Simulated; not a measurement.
System: RuTe (model structure, Pmma, No. 51, 4 atoms in the cell). Method: LDA (plane waves, PAW).

Run with plane-wave cutoff 520 eV, 12×18×12 k mesh (along the axes of the cell as run), Fermi–Dirac smearing 0.05 eV, no spin polarisation, scalar-relativistic PAW data made under PBE.

Cell (relaxed at this level):

```yaml
crystal:
  lattice:
    - [4.55225, 0.00000, 0.00000]
    - [0.00000, 3.15354, 0.00000]
    - [0.00000, 0.00000, 4.93739]
  atoms:
    - { symbol: Ru, position: [0.25000, 0.00000, 0.81338] }
    - { symbol: Ru, position: [0.75000, 0.00000, 0.18662] }
    - { symbol: Te, position: [0.25000, 0.50000, 0.25430] }
    - { symbol: Te, position: [0.75000, 0.50000, 0.74570] }
```

Problem. What does this level give for the bulk modulus?

Solution. 
bulk modulus: 66.3 GPa

Note: the run has no spin polarisation, so it can have missed a magnetic state; the bulk modulus is −V dP/dV from two relaxed cells at ±2 % in volume, where the pressures are 1.84 GPa (compressed) and −0.82 GPa (expanded), so the crystal softens steeply as it expands and the value is an average over this range; the relaxation could raise the start's symmetry but not lower it, so the cell can be a saddle point.

Spin–orbit coupling is not included; it can open a gap where bands touch, and shift volumes and moduli.

Computed values are for the static lattice.

The relaxation of the cell shown cost very roughly 6 core-minutes of CPU time; the two cells at ±2 % in volume come on top.

A model structure was made by putting elements into a prototype or built by hand; it is no filed structure, need not be a known phase, and can be a saddle point held by its symmetry.
